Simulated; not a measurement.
**How far PBE and r2SCAN part for IrO2, uniaxial strain ε_zz = +5.67 %**

Consider IrO₂ in the rutile structure (space group P4_2/mnm, No. 136; a = 4.529 Å, c = 3.180 Å). Axes: x, y, z lie along a, b, c of the conventional cell.

(Cell as relaxed with PBE.)

Levels (PAW, earlier PAW set): PBE (420 eV, no spin-orbit coupling); r2SCAN (500 eV, no spin-orbit coupling).

Each level relaxes its own structure.

```tsv
base	PBE	r2SCAN
volume per atom	10.87 Å³	10.61 Å³
lattice parameter a	8.559 bohr	8.480 bohr
band gap	zero	zero
```

One thing is altered: uniaxial strain ε_zz = +5.67 %, all other strain components held at zero, atoms relaxed at fixed cell.

```json
[
 {"quantity": "energy relative to the base (free energy F)", "PBE": "+61 meV/atom", "r2SCAN": "___"},
 {"quantity": "pressure (mean of the normal stresses, compression positive)", "PBE": "-15.4 GPa", "r2SCAN": "___"},
 {"quantity": "shortest interatomic distance", "PBE": "3.774 bohr", "r2SCAN": "___"}
]
```

What does r2SCAN give?


- energy relative to the base (free energy F), r2SCAN: +66 meV/atom
- pressure (mean of the normal stresses, compression positive), r2SCAN: -17.1 GPa
- shortest interatomic distance, r2SCAN: 3.742 bohr

PBE's energy relative to the base lies 4.8 meV/atom below r2SCAN's; PBE's pressure lies 1.7 GPa above r2SCAN's; PBE's shortest interatomic distance lies 0.032 bohr above r2SCAN's (0.8 %). Neither level is exact; r2SCAN is the comparison here, not a measurement.

Without a gap, meshes like the base's 10×10×15 leave anisotropic stresses uncertain by several tenths of a GPa, and small strain energies with them. No phonon test of stability was made. No Hubbard U is applied, and correlation can decide whether such a compound is a metal. The final runs are not spin-polarised.
